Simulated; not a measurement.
Start from SrTiO$_{3}$ in the cubic perovskite structure (space group Pm-3m, No. 221).

```cif
data_O3SrTi
_chemical_formula_sum 'Sr1 Ti1 O3'
_space_group_name_H-M_alt 'P 1'
_space_group_IT_number 1
_cell_length_a 3.90695
_cell_length_b 3.90695
_cell_length_c 3.90695
_cell_angle_alpha 90.000
_cell_angle_beta 90.000
_cell_angle_gamma 90.000
loop_
_space_group_symop_operation_xyz
  'x, y, z'
loop_
_atom_site_label
_atom_site_type_symbol
_atom_site_fract_x
_atom_site_fract_y
_atom_site_fract_z
_atom_site_occupancy
Sr1 Sr 0.00000 0.00000 0.00000 1
Ti1 Ti 0.50000 0.50000 0.50000 1
O1 O 0.00000 0.50000 0.50000 1
O2 O 0.50000 0.50000 0.00000 1
O3 O 0.50000 0.00000 0.50000 1
```

The other end (x = 1) is BaTiO3 in the cubic perovskite structure (space group Pm-3m, No. 221): 12.74 Å³/atom, gap 2.17 eV; this end may not be an ambient phase.

The values are results of r2SCAN/PAW, scalar-relativistic without spin-orbit coupling, not measurements.

For the base:

```
Property   Result
--------  -------
Band gap  2.26 eV
```

Now apply this change: Ba replaces 50.0 % of the Sr, ordered in a cell of 10 atoms (starting symmetry P4/mmm) and fully relaxed.

Starting cell:

```xyz
10
Lattice="-3.9510 0.0000 0.0000 0.0000 -3.9510 -3.9510 0.0000 -3.9510 3.9510" Properties=species:S:1:pos:R:3 pbc="T T T"
Sr     0.0000     0.0000     0.0000
Ba     0.0000    -3.9510     0.0000
Ti    -1.9755    -1.9755    -1.9755
Ti    -1.9755    -1.9755     1.9755
O      0.0000    -1.9755    -1.9755
O      0.0000    -1.9755     1.9755
O     -1.9755    -5.9265     0.0000
O     -1.9755    -1.9755     0.0000
O     -1.9755    -3.9510    -1.9755
O     -1.9755    -3.9510     1.9755
```

Question: Predict the new deviation of the volume from the linear, band gap and gap character.

Answer: The deviation of the volume from the linear (Vegard-type) interpolation comes out as 0.0 %; the band gap falls by 0.05 eV (2.26 eV → 2.21 eV); the gap character (in this cell's own zone, which can be folded) comes out as indirect, Z → Γ.

Each cell is one ordered arrangement of few atoms, which overstates ordering effects compared with a random alloy. No phonon test of stability was made. The final runs are not spin-polarised. Many cubic perovskites are stable only at high temperature; tilts and polar distortions were not tested. This is not the structure that BaTiO3 has at room temperature and ambient pressure. Labels are those of the standard path for the cell's own space group.
